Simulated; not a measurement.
Cost and result by functional for the adsorption energy of NH2 on the 1x1 (100) surface of monoclinic ZrO2 (cut with top plane 2 O), one in a 1x1 cell, started at the site 'over Zr at depth 1.1 Å', in the program (plane waves, PAW). Single points on the PBE structure, on one kind of machine; costs are rough ratios of the slab run's core time (references not counted) to the cheapest single point. r2SCAN's cost holds its higher cutoff (500 against 420 eV). Differences are taken against r2SCAN for comparison alone: no measured value is at hand, so the table doesn't rank accuracy. The points keep PBE's geometry, so the relaxation of a polaron and the settling of charge on one site are left out.

Host crystal: monoclinic ZrO2, with a band gap (PBE, scalar-relativistic without spin-orbit coupling).

Set-up: 27 atoms, 9.4 Å thick at the start under the adsorbate (thin: gaps and levels are the slab's own); mesh 4x4x1; 0.01 eV smearing; dipole correction on; 12 atoms held, the rest relaxed; no symmetry held; spin-polarised, ending with about 1.0 μB a cell; orders that need a larger cell were not tried, no spin-orbit, no U, no dispersion correction. At the end it is bonded to Zr. In PBE it is, or lies within 0.03 eV of, the lowest of the starts that converged. These notes are the PBE run's. r2SCAN: The program's check for a lower electronic state was not made. Adsorption energies are against NH3(g) − ½ H2(g). A negative adsorption energy means that the adsorbate is more stable on the surface than in its reference.

```csv
functional,relative cost,adsorption energy (eV),less r2SCAN (eV)
RPBE,1,1.53,0.44
r2SCAN,2,1.09,0.00
PBE (the relaxed run's value),–,1.38,0.30
```

The values span 0.44 eV, while the single points' costs differ by a factor of roughly 2. Differences are of unrounded values.

The program is a quantum-chemistry and plane-wave code.
